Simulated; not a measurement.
Take a 12-atom supercell of SiO$_{2}$ in the rutile structure (space group P4_2/mnm, No. 136; a = 4.236 Å, c = 2.690 Å) at its relaxed geometry as the base.

(Cell as relaxed with PBE.)

Levels (PAW): PBE (420 eV, spin-orbit coupling left out); r2SCAN (500 eV, without spin-orbit coupling).

Each level relaxes its own structure.

One thing is altered: one O atom is replaced by Se, atoms relaxed at fixed cell, starting from a slightly rattled geometry.

| quantity | PBE | r2SCAN |
|---|---|---|
| pressure | 55.0 GPa | 62.0 GPa |
| largest displacement of a host atom from its site in the perfect cell | 0.23 Å | 0.24 Å |
| shift of the substituted atom off its lattice site | 0.57 Å | 0.53 Å |

PBE's pressure lies 7.0 GPa below r2SCAN's. Neither level is exact; r2SCAN is the comparison here, not a measurement.

In so small a cell the defect repeats every few ångströms: this is an ordered compound, not a dilute defect. Seeded moments were not kept for Se on a O site.
